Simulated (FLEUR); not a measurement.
## FLEUR run on PbTe (I4mm, 2 atoms in the cell): self-consistent single point

Method of the run: PBE, all-electron FLAPW (FLEUR), scalar-relativistic valence.

The input file:

Input of the input generator:

```
PbTe FLAPW
&input film=f /
-0.0000000000 6.0855039364 6.0855039364
6.0855039364 -0.0000000000 6.0855039364
6.0855039364 6.0855039364 -0.0000000000
1.0
1.0 1.0 1.0

2
52 0.5077630000 0.5077630000 0.4922370000
82 -0.0000000000 -0.0000000000 -0.0000000000

&comp jspins=1 /
&kpt div1=3 div2=3 div3=3 /
&end /
```

```xml
<?xml version="1.0" encoding="UTF-8" standalone="no"?>
<fleurInput fleurInputVersion="0.39">
   <comment>
      PbTe FLAPW                                                                                          
   </comment>
   <calculationSetup>
      <cutoffs Kmax="3.8" Gmax="15.2" GmaxXC="15.2" numbands="0"/>
      <scfLoop itmax="100" minDistance="0.00001" maxIterBroyd="25" imix="Anderson" alpha="0.05" precondParam="0.0" spinf="2.0"/>
      <coreElectrons ctail="T" frcor="F" kcrel="0" coretail_lmax="0"/>
      <xcFunctional name="pbe" relativisticCorrections="F"/>
      <magnetism jspins="1"/>
      <soc l_soc="F" theta="0.0" phi="0.0" spav="F"/>
      <expertModes spex="0" secvar="F"/>
      <geometryOptimization l_f="T" forcealpha="1.0" forcemix="BFGS" epsdisp="0.00001" epsforce="0.00001"/>
      <ldaU l_linMix="F" mixParam="0.05" spinf="1.0"/>
   </calculationSetup>
   <cell>
      <bzIntegration valenceElectrons="30.0" mode="hist" fermiSmearingEnergy="0.00183747">
         <kPointListSelection listName="default-1"/>
         <!-- k-points included here -->
         <xi:include xmlns:xi="http://www.w3.org/2001/XInclude" href="kpts.xml"> </xi:include>
      </bzIntegration>
      <!-- symmetry operations included here -->
      <xi:include xmlns:xi="http://www.w3.org/2001/XInclude" href="sym.xml"> </xi:include>
      <bulkLattice scale="1.0">
         <bravaisMatrix>
            <row-1>    0.0000000000000000     6.0855039364000003     6.0855039364000003</row-1>
            <row-2>    6.0855039364000003     0.0000000000000000     6.0855039364000003</row-2>
            <row-3>    6.0855039364000003     6.0855039364000003     0.0000000000000000</row-3>
         </bravaisMatrix>
      </bulkLattice>
   </cell>
   <atomSpecies>
      <species name="Tellurium (Te)" element="Te" atomicNumber="52">
         <mtSphere radius="2.68" gridPoints="925" logIncrement="0.014"/>
         <atomicCutoffs lmax="10" lnonsphr="8"/>
         <electronConfig flipSpins="F">
            <coreConfig>(1s1/2) (2s1/2) (2p1/2) (2p3/2) (3s1/2) (3p1/2) (3p3/2) (4s1/2) (3d3/2) (3d5/2) (4p1/2) (4p3/2)</coreConfig>
            <valenceConfig>(5s1/2) (4d3/2) (4d5/2) (5p1/2) (5p3/2)</valenceConfig>
            <stateOccupation state="(5p1/2)" spinUp="0.6666666666667" spinDown="0.6666666666667"/>
            <stateOccupation state="(5p3/2)" spinUp="1.3333333333333" spinDown="1.3333333333333"/>
         </electronConfig>
         <energyParameters s="5" p="5" d="5" f="4"/>
         <lo type="SCLO" l="2" n="4" eDeriv="0"/>
      </species>
      <species name="Lead (Pb)" element="Pb" atomicNumber="82">
         <mtSphere radius="2.68" gridPoints="925" logIncrement="0.015"/>
         <atomicCutoffs lmax="10" lnonsphr="8"/>
         <electronConfig flipSpins="F">
            <coreConfig>(1s1/2) (2s1/2) (2p1/2) (2p3/2) (3s1/2) (3p1/2) (3p3/2) (4s1/2) (3d3/2) (3d5/2) (4p1/2) (4p3/2) (5s1/2) (4d3/2) (4d5/2) (4f5/2) (4f7/2) (5p1/2) (5p3/2)</coreConfig>
            <valenceConfig>(6s1/2) (5d3/2) (5d5/2) (6p1/2) (6p3/2)</valenceConfig>
            <stateOccupation state="(6p1/2)" spinUp="0.3333333333333" spinDown="0.3333333333333"/>
            <stateOccupation state="(6p3/2)" spinUp="0.6666666666667" spinDown="0.6666666666667"/>
         </electronConfig>
         <energyParameters s="6" p="6" d="6" f="5"/>
         <lo type="SCLO" l="2" n="5" eDeriv="0"/>
      </species>
   </atomSpecies>
   <atomGroups>
      <atomGroup species="Tellurium (Te)">
         <relPos label="                   1">-.4922370000 -.4922370000 .4922370000</relPos>
         <force calculate="T" relaxXYZ="TTT"/>
      </atomGroup>
      <atomGroup species="Lead (Pb)">
         <relPos label="                   2">.0000000000 .0000000000 .0000000000</relPos>
         <force calculate="T" relaxXYZ="TTT"/>
      </atomGroup>
   </atomGroups>
   <output dos="F" band="F" slice="F">
      <checks vchk="F" cdinf="F"/>
      <bandDOS minEnergy="-.5*Htr" maxEnergy="0.5*Htr" sigma="0.015" storeEVData="T"/>
      <vacuumDOS vacdos="F" integ="F" star="F" nstars="0" locx1="0.0" locy1="0.0" locx2="0.0" locy2="0.0" nstm="0" tworkf="0.0"/>
      <unfoldingBand unfoldBand="F" supercellX="1" supercellY="1" supercellZ="1"/>
      <plotting iplot="0" polar="F">
         <plot TwoD="T" vec1="  1.0  0.0  0.0" vec2="  0.0  1.0  0.0" vec3="  0.0  0.0  1.0" zero="  0.0  0.0  0.0" file="plot"/>
      </plotting>
      <chargeDensitySlicing numkpt="0" minEigenval="0.0" maxEigenval="0.0" nnne="0" pallst="F"/>
      <specialOutput eonly="F"/>
      <magneticCircularDichroism mcd="F" energyLo="-10.0" energyUp="0.0"/>
   </output>
  <!-- We include the file relax.xml here to enable relaxations (see documentation) -->
  <xi:include xmlns:xi="http://www.w3.org/2001/XInclude" href="relax.xml"> <xi:fallback/> </xi:include>
</fleurInput>
```

The program printed (abridged):

```
      Welcome to FLEUR        (www.flapw.de)
      MaX-Release 8.1          (www.max-centre.eu)

 ========== k-point set info ==========
 Selected k-point list: default-1
 k-point list type: mesh
 3 x 3 x 3
 Number of k points: 6

 ------------Calculation Setup---------------------------
           1           2           3           6
 Number of basis functions:          442
 Iteration:     1   Distance:       4.91102081 me/bohr^3
 Iteration:     2   Distance:       4.53245824 me/bohr^3
 Iteration:     3   Distance:       1.90766888 me/bohr^3
 Iteration:     4   Distance:       0.85864594 me/bohr^3
 Iteration:     5   Distance:       0.57806191 me/bohr^3
 Iteration:     6   Distance:       0.12615623 me/bohr^3
   [... 4 lines left out ...]
 Iteration:    11   Distance:       0.00081670 me/bohr^3
 Iteration:    12   Distance:       0.00016173 me/bohr^3
 Iteration:    13   Distance:       0.00013981 me/bohr^3
 Iteration:    14   Distance:       0.00003697 me/bohr^3
 Iteration:    15   Distance:       0.00000853 me/bohr^3
 Reset of history

 Run finished successfully
 Stop message:
   Structural relaxation: new displacements generated

[file out, last iteration]
             iter=     16
          p o t e n t i a l   g e n e r a t o r
[...]
          integral of pseudo charge density inside the slab=        0.000000   0.000000
     coulomb potential in the interstitial region:
          density-coulomb potential integrals
          total density-coulomb potenti   -47887.0472496895
          density-effective potential integrals for spin  1
          total density-effective poten   -4.8627941175E+04
          charge density-energy density integrals
          total charge density-energy d   -5.6653578336E+02
 Updated energy parameters for spin:           1
  Atom    1 5s branch from -5.60 to  0.30 htr. ; e_l = -0.1578
  Atom    1 5p branch from -3.76 to  0.92 htr. ; e_l =  0.1413
  Atom    1 5d branch from -1.08 to  2.00 htr. ; e_l =  0.3896
  Atom    1 4f branch from -9.99 to  1.54 htr. ; e_l =  0.5481
  Atom    1 4d branch from-20.12 to -1.08 htr. ; e_l(l -1.0885
  Atom    2 6s branch from -4.88 to  0.53 htr. ; e_l = -0.0722
  Atom    2 6p branch from -2.74 to  1.36 htr. ; e_l =  0.2129
  Atom    2 6d branch from -0.31 to  2.70 htr. ; e_l =  0.4201
  Atom    2 5f branch from -4.46 to  1.83 htr. ; e_l =  0.5536
  Atom    2 5d branch from-14.32 to -0.31 htr. ; e_l(l -0.3715
[...]
 fermi energy and band-weighting factors:
at   0.33333   0.33333   0.33333   k-weight:    0.296296
   24 eigenvalues :
   -1.091736   -1.091707   -1.091550   -1.091545   -1.091527   -0.375978   -0.375969   -0.375116
   -0.374691   -0.374684   -0.174755   -0.047245    0.196796    0.197068    0.223575    0.291492
    0.305289    0.305707    0.480734    0.520309    0.520331    0.646044    0.681696    0.681849
   [... 2 blocks of this kind left out ...]

[...]
FERMIE:
          first approx. to ef    (T=0)  :   0.223575 htr   (energy of the highest occ. eigenvalue)
          number of occ. states  (T=0)  :         90
          first approx. to seigv (T=0)  : -14.103195 htr
          sum of weights of occ. states :  15.000000
          sum of semicore charge        :   0.000000 e
FERHIS:  Fermi-Energy by histogram:
          bandgap                     :   0.067918 htr
          charge neutrality (T=0)     :   0.000000    (zero if the highest occ. eigenvalue is "entirely" occupied)
          no eigenvalues within 8 tkb of ef reverts to the t=0 k method.
          number of occ. states       :        90
          sum of the valence weights  :   15.000000
          entropy         :   0.000000 *kb htr/K =   0.00000 htr/K
          sum of val. single particle energies:       -14.1031948002 htr
 Direct bandgap for spin            1 :    6.7917888589273639E-002  Htr
 at k-point            1  with k-vector   0.33333333333333331       0.33333333333333331       0.33333333333333331
          valence density: spin= 1
[...]
     l-like charge
     atom     s        p        d        f        total
 -->  1    1.59561  2.58002 10.02047  0.00787   14.20551
 -->  2    1.47255  0.64048  9.85783  0.01379   11.98699
          total charge for spin  1=   30.000000
          interst. charge =       3.807496
          mt charge=             14.205511   11.986993
          total charge  =   30.000000
          z= 52.     r(1)=  0.645805E-05     dx= 0.014000     m.t.index= 925
               n    l     j    energy       weight
               1.   0.   0.5-1161.0962      2.0000
               2.   0.   0.5 -177.6248      2.0000
               2.   1.   0.5 -166.3874      2.0000
   [... 9 lines left out ...]
          atom type    1  (spin 1)
          kinetic energy=  0.701993698905E+04     sum of the eigenvalues= -0.411517194893E+04
          0.00025623  electrons lost from core.
          z= 82.     r(1)=  0.256338E-05     dx= 0.015000     m.t.index= 925
               n    l     j    energy       weight
               1.   0.   0.5-3232.8689      2.0000
               2.   0.   0.5 -577.3872      2.0000
               2.   1.   0.5 -554.3835      2.0000
   [... 16 lines left out ...]
          atom type    2  (spin 1)
          kinetic energy=  0.242402929199E+05     sum of the eigenvalues= -0.129397017953E+05
          0.00204806  electrons lost from core.
          total charge for spin  1=  134.000000
          interst. charge =       3.809796
          mt charge=             50.205259   79.984945
          total charge  =  134.000000
          zc=   134.000000     qfix=    1.000000
     t o t a l  e n e r g y
          sum of eigenvalues =            -17068.9769390184
          density-coulomb potential int   -47887.0472496895
          density-effective potential i   -48627.9411754420
          charge density-ex.-corr.energ     -566.5357833630
          el.-nucl. inter. diff. m.t.       8243.1962879310
          Madelung term for atom type:       -23.7720226562
          el.-nucl. inter. diff. m.t.      26468.2328208723
          Madelung term for atom type:       -39.3091082767
 ---->    total energy=                   -27725.6054115203 htr
 ---->    (input%tkb*entropy) TS=              0.0000000000 htr
 ---->    free energy=                    -27725.6054115203 htr
      extrapolation for T->0
 ---->    total electron energy=          -27725.6054115203 htr
 ***** TOTAL FORCES ON ATOMS *****
 TOTAL FORCE FOR ATOM TYPE=  1  X=  0.000   Y=  0.000   Z= -5.991
                       FX_TOT= 0.000000 FY_TOT= 0.000000 FZ_TOT=-0.000094
 TOTAL FORCE FOR ATOM TYPE=  2  X=  0.000   Y=  0.000   Z=  0.000
                       FX_TOT= 0.000000 FY_TOT= 0.000000 FZ_TOT= 0.000100
```

The run converged in 15 iterations. FLEUR gives forces in its relaxation mode, with a further iteration, so its stop message speaks of a relaxation.

The starting cell has typed, rounded lattice constants, without a prior relaxation at this level. Its lattice was rescaled by up to half a per cent. One atom was moved a little off its site on purpose. Spin-orbit coupling is off. Values depend on the basis (sphere radii, cutoffs, local orbitals), which need not be converged. Another mesh or the band path of this cell gives a smaller gap, so this value is not converged in the mesh.

Cost on one core of a shared machine: roughly 30 s.
